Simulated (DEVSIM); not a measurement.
Structure: Pd/ZrO2/n-Si capacitor, at 300 K.

| layer (left to right) | material | thickness (nm) | Nd (cm⁻³) |
|---|---|---|---|
| 1 | ZrO2 | 5.90 | - |
| 2 | Si | 1700 | 1.2e17 |

Metal gate on the left, work function 5.2 eV. Fixed charge at the semiconductor interface 9.5e10 cm⁻² (in units of +e); interface traps 2.5e11 cm⁻² eV⁻¹, uniform in energy, neutral level at 0.5 of the gap above the valence band.

This is a model device: material constants are rounded textbook-type values typed into the input, and sizes, dopings and lifetimes were drawn at random. Values at 300 K; Nc and Nv go as T^1.5, mobilities as T to minus their exponent, the gap by Varshni's rule with the affinity fixed.

```tsv
parameter	ZrO2	Si
gap (eV)	5.7	1.124
affinity (eV)	2.6	4.05
permittivity	25	11.7
Nc (cm⁻³)	-	2.86e19
Nv (cm⁻³)	-	3.1e19
Varshni α (eV/K)	-	0.000473
Varshni β (K)	-	636
```

Model (solved in DEVSIM): 1D Poisson equation in equilibrium, Boltzmann statistics, complete ionisation; no quantum confinement or tunnelling. Metal contacts follow the ideal Schottky-Mott rule: no Fermi-level pinning, no interface dipoles.

Base results: threshold voltage (band bending 2φF) (V) 0.11; flat-band voltage (V) 1.01; minimum of the low-frequency capacitance (μF/cm²) 0.155; capacitance of the dielectric stack (μF/cm²) 3.75.

**Question.** What follows from this one change: substrate doping 1.2e+17 → 6e+15 cm^-3?

**Answer.** threshold voltage (band bending 2φF) 0.11 → 0.23 V; flat-band voltage 1.01 → 0.93 V; minimum of the low-frequency capacitance 0.155 → 0.0697 μF/cm²; capacitance of the dielectric stack little changed (3.75 μF/cm²).

**Question.** What follows from this one change: fixed charge 9.5e+10 → -8.305e+12 cm^-2?

**Answer.** threshold voltage (band bending 2φF) 0.11 → 0.47 V; flat-band voltage 1.01 → 1.37 V; minimum of the low-frequency capacitance little changed (0.155 μF/cm²); capacitance of the dielectric stack little changed (3.75 μF/cm²).

**Question.** What follows from this one change: temperature 300 → 500 K?

**Answer.** threshold voltage (band bending 2φF) 0.11 → 0.31 V; flat-band voltage 1.01 → 0.88 V; minimum of the low-frequency capacitance 0.155 → 0.208 μF/cm²; capacitance of the dielectric stack little changed (3.75 μF/cm²).

**Question.** What follows from this one change: interface trap density 2.5e+11 → 2e+12 cm^-2 eV^-1?

**Answer.** threshold voltage (band bending 2φF) 0.11 → 0.08 V; flat-band voltage 1.01 → 1.04 V; minimum of the low-frequency capacitance 0.155 → 0.395 μF/cm²; capacitance of the dielectric stack little changed (3.75 μF/cm²).

**Question.** What follows from this one change: gate work function 5.2 → 5.35 eV?

**Answer.** threshold voltage (band bending 2φF) 0.11 → 0.26 V; flat-band voltage 1.01 → 1.16 V; minimum of the low-frequency capacitance little changed (0.155 μF/cm²); capacitance of the dielectric stack little changed (3.75 μF/cm²).
